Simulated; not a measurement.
Band offsets of BaTiO3 less SrTiO3 at a (001) junction, both in the cubic perovskite type (BaTiO3 held in this type, which need not be the stable form; untilted and non-polar, as the cell's symmetry holds it, where a distortion can lie lower) on the lattice of BaTiO3 strained by -1 %, plain interfaces, from a 4/4 superlattice relaxed at PBE. Every level ran on that geometry; hybrids on coarser meshes.

Values marked by level come from PBE (plane waves to 420 eV, PAW); r2SCAN (plane waves to 500 eV, PAW); HSE06 (plane waves to 420 eV, PAW); HSE06 with spin-orbit coupling (plane waves to 420 eV, PAW). Geometries and values that name no level are of the first. Values not marked SOC have no spin–orbit coupling; the runs are not spin-polarised; PBE gaps are too small against experiment. Its k-point mesh 6×6×1, Fermi–Dirac width 0.01 eV. HSE06 ran on meshes of its own (5×5×5, 4×4×1, 4×4×4); its edges and gaps are taken over the mesh and over extra points off it, mostly where PBE has its edges.

```
level                     valence offset (eV)  conduction offset (eV)  alignment
------------------------  -------------------  ----------------------  ---------
PBE                                     -0.07                   -0.08          –
r2SCAN                                  -0.07                   -0.10    type II
HSE06 edges, PBE line-up                  [?]                     [?]        [?]
HSE06                                     [?]                     [?]          –
HSE06+SOC                                 [?]                     [?]        [?]
```

Task: Complete the blanks.

Result: 
- HSE06 edges, PBE line-up, valence offset (eV): -0.07
- HSE06 edges, PBE line-up, conduction offset (eV): -0.12
- HSE06 edges, PBE line-up, alignment: type II
- HSE06, valence offset (eV): -0.09
- HSE06, conduction offset (eV): -0.13
- HSE06+SOC, valence offset (eV): -0.09
- HSE06+SOC, conduction offset (eV): -0.14
- HSE06+SOC, alignment: type II

Against the last row, PBE's valence offset differs by +0.02 eV and its conduction offset by +0.06 eV (PBE less that row).
